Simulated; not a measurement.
Start from Mg2Ge in the anti-fluorite structure (space group Fm-3m, No. 225; a = 6.3672 Å). Axes: x, y, z lie along the cube axes.

Structures relaxed with r2SCAN/PAW, scalar-relativistic without spin-orbit coupling.

Base:

Simulated powder pattern, Cu Kα, λ = 1.54184 Å (kinematic, ideal powder, no thermal factors, no anomalous dispersion; the 14 strongest lines at most, above 2 %, up to 2θ = 90°):

| 2θ (°) | I/Imax (%) | hkl |
|---|---|---|
| 24.21 | 90 | (111) |
| 28.03 | 4.5 | (200) |
| 40.05 | 100 | (220) |
| 47.35 | 44 | (311) |
| 57.93 | 16 | (400) |
| 63.71 | 18 | (331) |
| 72.76 | 32 | (422) |
| 77.97 | 13 | (333) |
| 86.46 | 9.9 | (440) |

One thing is altered: uniaxial strain ε_xx = −5.83 %, all other strain components held at zero, atoms relaxed at fixed cell.

After the change:

Simulated powder pattern, Cu Kα, λ = 1.54184 Å (kinematic, ideal powder, no thermal factors, no anomalous dispersion; the 14 strongest lines at most, above 2 %, up to 2θ = 90°):

```tsv
2θ (°)	I/Imax (%)	hkl
24.73	100	(111)
40.05	39	(022)
41.37	71	(220)
47.64	34	(131)
49.92	15	(311)
57.93	13	(040)
61.90	5.2	(400)
63.95	6.8	(133)
65.84	12	(331)
73.66	24	(242)
76.32	11	(422)
78.19	7.5	(151)
86.46	3.9	(044)
89.89	7.1	(440)
```

The indices refer to the base's conventional cell; one index is shown for lines that coincide. The space group is now I4/mmm (No. 139).

Stability against distortions was not tested. All final runs are without spin polarisation. Gaps under 0.05 eV, about the width of the smearing, are given as zero.
